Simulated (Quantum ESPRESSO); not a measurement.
Several settings converged on Ru (P6_3/mmc, 2 atoms in the cell)

```
CELL_PARAMETERS angstrom
      1.35093    -2.33989     0.00000
      1.35093     2.33989     0.00000
      0.00000     0.00000     4.26716
ATOMIC_POSITIONS crystal
  Ru 0.33333 0.66667 0.25000
  Ru 0.66667 0.33333 0.75000
```

Base method: PBE, SSSP 1.1.2 efficiency (PBE) pseudopotentials (plane waves; Quantum ESPRESSO).

Base settings: ecutwfc = 60 Ry; occupations = smearing; smearing = fermi-dirac; degauss = 0.0073499 Ry; potentials = {Ru: Ru_ONCV_PBE-1.0.oncvpsp.upf}; K_POINTS = automatic 10 10 6 0 0 0; conv_thr = 1e-09 Ry; mixing_beta = 0.3.

**Zone-centre phonons against the cutoff**

In this ladder: ph.x.tr2_ph = 1e-14; ph.x.fildyn = dyn.G; dynmat.x.fildyn = dyn.G; dynmat.x.asr = crystal.

The mesh stays at the base's, so the ladder's end is converged at best in this setting alone.

Frequencies are those of the unrelaxed cell, without the LO-TO term of polar crystals.

Only quantities that move along the ladder and can be compared are tabulated.

| ecutwfc | highest zone-centre frequency (cm⁻¹) |
|---|---|
| 30 Ry | 250.6 |
| 36 Ry | 253.6 |
| 42 Ry | 253.6 |
| 60 Ry | 253.5 |
| 90 Ry | 253.4 |

Coarsest ecutwfc that holds the highest zone-centre frequency within 2 cm⁻¹ of the last step, with all finer ones: 36 Ry; the step before is off by 2.9 cm⁻¹.

**Zone-centre phonons against the mesh**

In this ladder: ph.x.tr2_ph = 1e-14; ph.x.fildyn = dyn.G; dynmat.x.fildyn = dyn.G; dynmat.x.asr = crystal.

Frequencies are those of the unrelaxed cell, without the LO-TO term of polar crystals.

Only quantities that move along the ladder and can be compared are tabulated.

```tsv
K_POINTS	highest zone-centre frequency (cm⁻¹)
automatic 4 4 2 0 0 0	282.5
automatic 6 6 3 0 0 0	256.4
automatic 9 9 5 0 0 0	268.8
automatic 13 13 8 0 0 0	259.3
automatic 17 17 9 0 0 0	264.2
```

Coarsest K_POINTS that holds the highest zone-centre frequency within 10 cm⁻¹ of the last step, with all finer ones: automatic 6 6 3 0 0 0; the step before is off by 18 cm⁻¹. The frequency still swings up and down by about 5 cm⁻¹ at the last step, so the finest mesh is not a converged reference.

**Zone-centre phonons against the SCF threshold**

In this ladder: ph.x.tr2_ph = 1e-14; ph.x.fildyn = dyn.G; dynmat.x.fildyn = dyn.G; dynmat.x.asr = crystal.

The mesh stays at the base's, so the ladder's end is converged at best in this setting alone.

Frequencies are those of the unrelaxed cell, without the LO-TO term of polar crystals.

Only quantities that move along the ladder and can be compared are tabulated.

| conv_thr | highest zone-centre frequency (cm⁻¹) |
|---|---|
| 7.3e-05 Ry | 254.0 |
| 7.3e-07 Ry | 255.7 |
| 7.3e-09 Ry | 253.4 |
| 7.3e-13 Ry | 253.5 |

Coarsest conv_thr that holds the highest zone-centre frequency within 1 cm⁻¹ of the last step, with all finer ones: 7.3e-09 Ry; the step before is off by 2.1 cm⁻¹.

On the base run: the starting cell has typed, rounded lattice constants, without a prior relaxation at this level. Its lattice was rescaled by up to half a per cent. Spin polarisation is off. In the base run, with a pressure of about 7 GPa the cell is away from its equilibrium volume at this level.
